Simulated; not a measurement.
Effect of strain tensor (xx, yy, zz, yz, xz, xy) = (−1.41, +3.86, −1.69, +0.42, +0.94, +0.51) % on NaF

The parent structure is NaF in the rock salt structure (space group Fm-3m, No. 225; a = 4.7016 Å). Axes: x, y, z lie along the cube axes.

One thing is altered: the symmetric strain tensor [-0.0141 0.0050 0.0094; 0.0050 0.0386 0.0042; 0.0094 0.0042 -0.0169], atoms relaxed at fixed cell.

Level of theory: Kohn–Sham DFT with the PBE functional, run with PAW and 420 eV plane waves, no SOC. Settings: 12×12×12 k-points, 0.05 eV Fermi–Dirac smearing.

- Space group = P-1 (No. 2) (base Fm-3m (No. 225))
- Shortest interatomic distance = 2.311 Å (base 2.351 Å)
- Energy relative to the base (free energy F) = +5.5 meV/atom
- Pressure (mean of the normal stresses, compression positive) = -0.01 GPa (base -0.01 GPa)
- Band gap = 6.02 eV (base 6.09 eV)
- Gap character = direct at Γ (base direct at Γ)
- Valence-band top at Γ (three highest levels, from the VBM) = 0.00, -0.02, -0.06 eV (base 0.00, 0.00, 0.00 eV)
- Stress (xx, yy, zz, yz, xz, xy; compression positive) = (0.94, -2.14, 1.17, -0.22, -0.56, -0.26) GPa

Whether these cells are dynamically stable was not tested. k-point labels follow each cell's own Brillouin zone.
